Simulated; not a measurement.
The parent structure is ZrSe2 in the CdI2 type structure (space group P-3m1, No. 164; a = 3.6598 Å, c = 5.8412 Å; layered, stacked along the Cartesian z axis; relaxed with 0.1 eV smearing). Axes: x lies along a and z along c of the hexagonal cell.

Computed with PBEsol-D3(BJ), no spin-orbit coupling.

For the base:

Volume per atom: 22.59 Å³

Now apply this change: biaxial strain +1.50 %, plane normal [001], relaxed out of plane (Cartesian); in-plane vectors clamped, the third vector and the atoms free.

Estimate the effect on the in-plane stress and volume per atom.

The mean in-plane stress (compression positive) is -1.9 GPa; the volume per atom increases by 0.54 Å³ to 23.13 Å³.

No phonon test of stability was made. The final runs are not spin-polarised.
